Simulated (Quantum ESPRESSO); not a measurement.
Worked example: zone-centre phonon calculation of AlB2 (P6/mmm, 3 atoms in the cell) in Quantum ESPRESSO.

Method of the run: PBEsol, SSSP 1.1.2 efficiency (PBE) pseudopotentials (plane waves; Quantum ESPRESSO 7.5).

```
CELL_PARAMETERS angstrom
      1.50049    -2.59892     0.00000
      1.50049     2.59892     0.00000
      0.00000     0.00000     3.25022
ATOMIC_POSITIONS crystal
  Al 0.00000 0.00000 0.00000
  B  0.33333 0.66667 0.50000
  B  0.66667 0.33333 0.50000
```

Reference input (self-consistent single point, DFT, PBEsol, plane waves, SSSP 1.1.2 efficiency (PBE) pseudopotentials): ecutwfc = 40 Ry; ecutrho = 320 Ry; occupations = smearing; smearing = gaussian; degauss = 0.0073499 Ry; input_dft = pbesol; potentials = {Al: Al.pbe-n-kjpaw_psl.1.0.0.UPF, B: b_pbe_v1.4.uspp.F.UPF}; K_POINTS = automatic 13 13 10 0 0 0; conv_thr = 1e-10 Ry. This run's input differs from it in these lines:

```diff
@@ -33,3 +33,3 @@
 K_POINTS automatic
-13 13 10  0 0 0
+8 8 6  0 0 0
```

Step 2 (ph.x):

```fortran
phonons at the zone centre
&inputph
  outdir = './out',
  tr2_ph = 1.0d-14,
  fildyn = 'dyn.G',
/
0.0 0.0 0.0
```

Step 3 (dynmat.x):

```fortran
&input
  fildyn = 'dyn.G',
  asr = 'simple',
/
```

Output, abridged:

Output of step 1:

```
     Self-consistent Calculation

     iteration #  1     ecut=    40.00 Ry     beta= 0.70

     total energy              =     -51.19695954 Ry
     estimated scf accuracy    <       0.28218692 Ry

     iteration #  2     ecut=    40.00 Ry     beta= 0.70

     total energy              =     -51.27927445 Ry
     estimated scf accuracy    <       0.04584658 Ry

     iteration #  3     ecut=    40.00 Ry     beta= 0.70

     total energy              =     -51.28859014 Ry
     estimated scf accuracy    <       0.00026697 Ry

   [... 3 blocks of this kind left out ...]

     iteration #  7     ecut=    40.00 Ry     beta= 0.70

     total energy              =     -51.28880337 Ry
     estimated scf accuracy    <          1.5E-09 Ry

     iteration #  8     ecut=    40.00 Ry     beta= 0.70
     End of self-consistent calculation

     the Fermi energy is    11.6134 ev

!    total energy              =     -51.28880337 Ry
     estimated scf accuracy    <          7.0E-11 Ry
     smearing contrib. (-TS)   =      -0.00009264 Ry
     internal energy E=F+TS    =     -51.28871073 Ry

     convergence has been achieved in   8 iterations

     Forces acting on atoms (cartesian axes, Ry/au):

     atom    1 type  1   force =     0.00000000    0.00000000    0.00000000
   [... zero for the other atoms too ...]

     Total force =     0.000000     Total SCF correction =     0.000000

          total   stress  (Ry/bohr**3)                   (kbar)     P=       -9.63
  -0.00019097  -0.00000000   0.00000000          -28.09       -0.00        0.00
  -0.00000000  -0.00019097  -0.00000000           -0.00      -28.09       -0.00
   0.00000000   0.00000000   0.00018557            0.00        0.00       27.30

   JOB DONE.
```

Output of step 2:

```
     Reading xml data from directory:

     ./out/pwscf.save/
     file Al.pbe-n-kjpaw_psl.1.0.0.UPF: wavefunction(s)  3S 3P renormalized

     G-vector sticks info
     --------------------
     sticks:   dense  smooth     PW     G-vecs:    dense   smooth      PW
     Sum         703     361    121                16505     5845    1083

     Reading collected, re-writing distributed wavefunctions in ./out/

     Number and degeneracy of irreps per q-point
       N         xq(1)         xq(2)         xq(3)   N irreps
       1   0.000000000   0.000000000   0.000000000       6
        1   2   1   1   2   2

     Calculation of q =    0.0000000   0.0000000   0.0000000

     phonons at the zone centre

     bravais-lattice index     =            0
   [... lines left out ...]

     Mode symmetry, D_6h(6/mmm) point group:

     Atomic displacements:
     There are    6 irreducible representations

     Representation     1      1 modes -  To be done

     Representation     2      2 modes -  To be done

     Representation     3      1 modes -  To be done

     Representation     4      1 modes -  To be done

     Representation     5      2 modes -  To be done

     Representation     6      2 modes -  To be done

     Alpha used in Ewald sum =   2.8000
     Representation #   1 mode #   1

     Self-consistent Calculation

      iter #   1   av.it.:   4.3
      thresh= 1.000E-02 alpha_mix =  0.700 |ddv_scf|^2 =  1.155E-07

      iter #   2   av.it.:   7.5
      thresh= 3.399E-05 alpha_mix =  0.700 |ddv_scf|^2 =  8.989E-09

   [... 2 blocks of this kind left out ...]

      iter #   5   av.it.:   7.1
      thresh= 3.207E-08 alpha_mix =  0.700 |ddv_scf|^2 =  3.282E-16
     End of self-consistent calculation

     Convergence has been achieved

     Representation #   2 modes #   2   3

     Self-consistent Calculation

      iter #   1   av.it.:   5.1
      thresh= 1.000E-02 alpha_mix =  0.700 |ddv_scf|^2 =  1.749E-07

      iter #   2   av.it.:   9.1
      thresh= 4.182E-05 alpha_mix =  0.700 |ddv_scf|^2 =  3.372E-09

   [... 2 blocks of this kind left out ...]

      iter #   5   av.it.:   8.3
      thresh= 2.406E-08 alpha_mix =  0.700 |ddv_scf|^2 =  3.534E-16

     End of self-consistent calculation

     Convergence has been achieved

   [... 3 blocks of this kind left out ...]

     Representation #   6 modes #   8   9

     Self-consistent Calculation

      iter #   1   av.it.:   3.7
      thresh= 1.000E-02 alpha_mix =  0.700 |ddv_scf|^2 =  1.459E-08

      iter #   2   av.it.:   8.3
   [... lines left out ...]
 **************************************************************************

     Mode symmetry, D_6h(6/mmm) point group:

     freq (   1-   2) =        -16.5  [cm-1]   --> E_1u            I
     freq (   3-   3) =         -4.2  [cm-1]   --> A_2u            I
     freq (   4-   5) =        300.2  [cm-1]   --> E_1u            I
     freq (   6-   6) =        430.8  [cm-1]   --> A_2u            I
     freq (   7-   7) =        501.5  [cm-1]   --> B_1g
     freq (   8-   9) =        994.5  [cm-1]   --> E_2g            R
   JOB DONE.
```

Output of step 3:

```
     diagonalizing the dynamical matrix ...

 q =      0.00000000     0.00000000     0.00000000
 **************************************************************************
     freq (    1) =      -0.000000 [THz] =      -0.000009 [cm-1]
 (  0.226820   0.000000    -0.529655   0.000000     0.036768   0.000000   )
 (  0.226820   0.000000    -0.529655   0.000000     0.036768   0.000000   )
 (  0.226820   0.000000    -0.529655   0.000000     0.036768   0.000000   )
     freq (    2) =       0.000000 [THz] =       0.000007 [cm-1]
 ( -0.530526   0.000000    -0.224544   0.000000     0.038156   0.000000   )
 ( -0.530526   0.000000    -0.224544   0.000000     0.038156   0.000000   )
 ( -0.530526   0.000000    -0.224544   0.000000     0.038156   0.000000   )
     freq (    3) =       0.000000 [THz] =       0.000009 [cm-1]
 ( -0.020704   0.000000    -0.048776   0.000000    -0.574914   0.000000   )
 ( -0.020704   0.000000    -0.048776   0.000000    -0.574914   0.000000   )
 ( -0.020704   0.000000    -0.048776   0.000000    -0.574914   0.000000   )
   [... lines left out ...]

     Polarizability (A^3 units)
     multiply by 1.000000 for Clausius-Mossotti correction
         0.000000    0.000000    0.000000
         0.000000    0.000000    0.000000
         0.000000    0.000000    0.000000

     IR activities are in (D/A)^2/amu units

# mode   [cm-1]    [THz]      IR
    1     -0.00   -0.0000    0.0000
    2      0.00    0.0000    0.0000
    3      0.00    0.0000    0.0000
   [... 6 lines left out ...]

   JOB DONE.

   [... end of the list of modes, from mode 7 on ...]

     freq (    7) =     501.53 [cm-1]
 ( -0.000000   0.000000    -0.000000   0.000000     0.000000   0.000000   )
 (  0.000000   0.000000     0.000000   0.000000    -0.707107   0.000000   )
 (  0.000000   0.000000     0.000000   0.000000     0.707107   0.000000   )
     freq (    8) =      29.822592 [THz] =     994.774600 [cm-1]
 ( -0.000000   0.000000     0.000000   0.000000     0.000000   0.000000   )
 ( -0.706817   0.000000     0.020249   0.000000    -0.000000   0.000000   )
 (  0.706817   0.000000    -0.020249   0.000000     0.000000   0.000000   )
     freq (    9) =      29.822592 [THz] =     994.774600 [cm-1]
 (  0.000000   0.000000    -0.000000   0.000000    -0.000000   0.000000   )
 ( -0.020249   0.000000    -0.706817   0.000000    -0.000000   0.000000   )
 (  0.020249   0.000000     0.706817   0.000000     0.000000   0.000000   )
 **************************************************************************
```

The run converged in 8 iterations. 

Summary of the result:
```
Item                                                                                     Result
--------------------------------------------------------  -------------------------------------
Free energy E − TS                                                                 -697.8197 eV
Fermi level (on the code's own zero)                                                   11.61 eV
Pressure                                                                              -0.96 GPa
Zone-centre frequencies (cm⁻¹; negative means imaginary)  0, 0, 0, 301, 301, 431, 502, 995, 995
```

The starting cell has typed, rounded lattice constants, without a prior relaxation at this level. Its lattice was rescaled by up to half a per cent. The pressure and Fermi level aren't converged on this 8 × 8 × 6 mesh: on the reference input's 13 × 13 × 10 mesh, the same cell gives 0.04 GPa and 11.85 eV. The frequencies come from the coarse mesh too, and may shift on a denser one.
